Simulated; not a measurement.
Starting geometry of a relaxation of a model of amorphous Ti$_{20}$O$_{41}$Be, as a machine-learned potential (CHGNet) left it. It is a model cell: composition and starting density were chosen by hand, and all elements were melted together.

```xyz
62
Lattice="9.0999 0.0000 0.0000 0.0000 9.0999 0.0000 0.0000 0.0000 9.0999" Properties=species:S:1:pos:R:3 pbc="T T T"
Ti     2.8075     0.6379     5.3084
Ti     5.1740     7.0176     2.6127
Ti     3.1505     5.1352     7.2436
Ti     8.3659     6.2425     3.6564
Ti     3.9456     3.8985     4.1437
Ti     0.6557     2.8955     8.1864
Ti     1.1458     5.9851     0.5372
Ti     5.7100     1.5820     5.2875
Ti     4.5042     4.4152     0.7201
Ti     1.8015     7.9342     2.8378
Ti     6.7303     3.4926     7.7374
Ti     7.3274     0.5576     2.6629
Ti     8.8733     5.4142     6.4433
Ti     2.9539     1.1171     0.8864
Ti     8.9825     8.9363     5.2825
Ti     6.6938     6.5487     8.5882
Ti     0.7172     3.0688     3.9223
Ti     0.0669     8.7911     8.9317
Ti     4.4056     8.5332     7.4583
Ti     7.9133     3.2209     1.4288
O      8.4439     6.8693     9.0583
O      5.8724     3.4268     4.6690
O      2.1190     3.4935     7.4044
O      3.8276     2.7470     0.9096
O      2.5469     0.5323     2.5931
O      7.3800     0.8191     4.7170
O      0.7628     6.1846     2.3779
O      5.8580     2.0033     7.0125
O      6.5311     4.3144     0.3797
O      2.7962     0.5899     7.0409
O      4.9380     4.6309     2.6594
O      6.5596     6.5319     3.7084
O      0.2513     4.7984     4.7406
O      3.4584     5.0260     5.4310
O      2.2752     3.5936     3.2828
O      8.7681     8.2853     3.2762
O      1.7092     8.2589     4.7685
O      6.2191     8.0132     7.7173
O      3.8377     2.1141     4.7179
O      7.0516     5.3988     7.1177
O      1.2478     1.3286     0.0096
O      8.5257     7.0146     5.4548
O      8.5167     3.4973     6.8204
O      1.1752     5.8724     7.5098
O      7.7586     4.4878     2.8438
O      9.0366     2.1277     2.5404
O      1.0076     1.6010     5.0343
O      4.6910     9.0442     5.5238
O      0.3893     4.1559     0.4835
O      6.5171     2.3168     2.3654
O      3.3799     7.0493     3.0115
O      8.9564     9.0647     7.1020
O      4.7396     4.3729     7.8755
O      4.1498     0.0649     0.1254
O      5.3819     6.5163     0.8564
O      5.7651     8.7723     2.6305
O      7.8614     0.1431     0.9371
O      3.6566     6.9532     7.3508
O      2.8901     5.3597     0.3795
O      7.8259     2.3456     8.8284
O      1.5341     7.9347     0.7459
Be     6.3313     3.7961     3.2152
```

Level of theory: PBE, scalar-relativistic without spin-orbit coupling (plane waves to 420 eV, PAW). Sampling: the zone centre alone; Fermi-Dirac width 0.02 eV; no spin polarisation. The cell may change its shape at fixed volume.

Cut-offs for bonds: Ti-Ti 3.12 Å, Ti-O 2.54 Å, Ti-Be 2.62 Å, O-O 1.58 Å, O-Be 1.94 Å, Be-Be 2.11 Å. Two cations that share two anions don't count as bonded, nor two that share one unless they lie closer than Ti-Ti 3.04 Å, Ti-Be 2.55 Å, Be-Be 2.05 Å.

### Question
What does the relaxation do?

### Answer
The energy falls by 6 meV/atom in 19 steps, and the largest force component goes from 0.47 to 0.029 eV/Å. Self-consistency was reached. Stress components of up to 1.8 GPa stay. Mean coordination at one set of cut-offs (metal atoms count anions alone where O, N, F or Cl are present): Ti 5.35 to 5.40, O 2.71 to 2.73, Be 4.00 to 4.00.

### Question
Which 6 atoms move most, and how (Å, apart from the cell's own change and a common shift)?

### Answer

```tsv
atom	dx	dy	dz
O45	0.14	-0.12	0.00
O23	0.13	-0.06	0.00
O38	0.05	0.10	0.07
O46	0.06	-0.09	-0.08
O30	-0.08	-0.08	-0.06
Ti17	-0.12	0.01	-0.04
```
